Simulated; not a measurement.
NaHF2: pressure series

The parent structure is NaHF2 (space group R-3m, No. 166; a = 3.4268 Å, c = 13.7144 Å (hexagonal axes)).

Cell and atoms are relaxed at each pressure.

The values are results of an electronic-structure code, r2SCAN, PAW, cutoff 500 eV, scalar-relativistic without spin-orbit coupling, earlier PAW set, not measurements.

```
pressure (GPa)  band gap (eV)
--------------  -------------
-2                       7.58
-1                       7.71
0                        7.82
0.7                      7.89
1.5                      7.96
3                        8.09
5                           ?
7.5                      8.41
10                       8.56
```

Fit E_g = E₀ + αP + βP² to the rows shown and predict the withheld row.

Least squares on the printed values gives E₀ = 7.81 eV, α = 103 meV/GPa, β = -2.9 meV/GPa² (largest residual 0.01 eV); this predicts 8.25 eV, and the run gives 8.24 eV, in agreement.

Load acts through the strain it causes; cell and atoms are relaxed under it. No phonon test of stability was made. Competing high-pressure phases were not computed.
